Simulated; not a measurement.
Start of a relaxation of (Zr,Sc)(O,F)O alloy cell Sc7ZrF7O9 (baddeleyite start), prepared with a machine-learned potential:

```xyz
48
Lattice="4.3089 5.2018 5.2263 -4.3146 5.2088 -5.2286 -6.1258 5.2075 5.2331" Properties=species:S:1:pos:R:3 pbc="T T T"
Sc    -4.2350     7.6453     3.7138
Zr    -3.3812     7.6392    -1.6315
Sc     0.9743     7.6779     3.7321
Sc    -4.3033    12.8192     3.7597
Sc    -1.8874     7.9635     1.5072
Sc    -2.7446     7.9872     6.6630
Sc    -7.1091     7.9640     1.4849
Sc    -1.8130     2.6399     1.5437
Sc    -2.3298    10.2688     4.0847
Sc     2.8717     5.0859     4.0767
Zr    -1.2818     5.1124    -1.0722
Sc    -2.3993     5.0491     4.1474
Sc    -3.7843     5.2863     1.1702
Sc    -9.1121    10.5986     1.1216
Sc    -4.7076    10.6222     6.2260
Sc    -3.8219    10.5590     1.0955
O     -3.7062     9.0968     5.1406
O     -2.8720     9.0883    -0.1065
O     -2.7537     3.8899    -0.0370
O     -8.1103     9.0785    -0.0321
O     -2.4163     6.5329     0.0228
O     -3.3510     6.5268     5.2938
O     -3.1946    11.7423     5.2865
O      1.9018     6.5079     5.2667
O     -2.8309     6.4699     2.6613
O     -7.9535    11.7251     2.6936
O     -3.7917    11.7165     7.8755
O     -2.8976    11.6579     2.6612
O     -3.2871     9.1047     2.5235
O      1.9238     3.9203     2.5126
O     -2.3370     3.9867    -2.6403
O     -3.2669     3.8935     2.5818
F     -5.2227     6.9170     1.8011
O     -4.2969     6.9069    -3.3436
F     -0.0443     6.9557     1.8187
F     -5.2352    12.1571     1.7186
F     -0.8700     8.7467     3.4263
F     -1.8211     8.7434     8.6099
F     -6.1322     8.6071     3.5226
F     -0.9379     3.5193     3.5596
F     -0.4770     9.4778     0.7778
F     -1.3151     9.4988     6.0441
F     -5.7088     9.5525     0.8941
F     -0.4530     4.3331     0.9292
F     -5.7035     6.0744     4.3663
F     -4.7813     6.0849    -0.7661
F     -0.5034     6.1112     4.4051
O     -5.6466    11.2905     4.4465
```

Level of theory: PBE (plane waves to 420 eV, PAW). Scalar-relativistic, without spin–orbit coupling. Its k-point mesh 3×3×3, Fermi–Dirac width 0.01 eV.

Held fixed: nothing of the cell; free forces relaxed under 0.03 eV/Å.

Problem. What does it relax into, and how much energy is released?

Solution. The energy falls by 0.054 eV, and the end has space group P1.

```xyz
48
Lattice="4.3057 5.1882 5.2033 -4.3178 5.2034 -5.2084 -6.1368 5.2004 5.2165" Properties=species:S:1:pos:R:3 pbc="T T T"
Sc    -4.2497     7.6401     3.7009
Zr    -3.3898     7.6276    -1.6226
Sc     0.9628     7.6630     3.7057
Sc    -4.3394    12.7899     3.7454
Sc    -1.8904     7.9475     1.4974
Sc    -2.7550     7.9742     6.6540
Sc    -7.1094     7.9503     1.4830
Sc    -1.8128     2.6313     1.5351
Sc    -2.3367    10.2589     4.0743
Sc     2.8701     5.0680     4.0698
Zr    -1.2841     5.1058    -1.0742
Sc    -2.3916     5.0370     4.1238
Sc    -3.7903     5.2721     1.1545
Sc    -9.1213    10.6055     1.1263
Sc    -4.7333    10.5998     6.2060
Sc    -3.8393    10.5357     1.0905
O     -3.7077     9.0824     5.1206
O     -2.8726     9.0647    -0.1039
O     -2.7525     3.8812    -0.0564
O     -8.1038     9.0687    -0.0465
O     -2.4150     6.5164     0.0229
O     -3.3526     6.5249     5.2787
O     -3.2412    11.7217     5.2713
O      1.8862     6.4908     5.2521
O     -2.8527     6.4642     2.6587
O     -7.9897    11.7056     2.6937
O     -3.8035    11.6941     7.8590
O     -2.9053    11.6365     2.6563
O     -3.2841     9.0914     2.5119
O      1.9222     3.9084     2.5073
O     -2.3269     3.9808    -2.6405
O     -3.2679     3.8950     2.5560
F     -5.2382     6.9026     1.7972
O     -4.3002     6.8933    -3.3329
F     -0.0470     6.9375     1.8122
F     -5.2496    12.1248     1.7150
F     -0.8884     8.7317     3.4304
F     -1.8357     8.7278     8.5902
F     -6.1331     8.6292     3.4979
F     -0.9296     3.5066     3.5400
F     -0.4875     9.4658     0.7899
F     -1.3305     9.4755     6.0279
F     -5.7108     9.5185     0.8845
F     -0.4596     4.3210     0.9092
F     -5.7134     6.0787     4.3587
F     -4.7957     6.1057    -0.7555
F     -0.5068     6.0919     4.3848
O     -5.6700    11.2647     4.4122
```
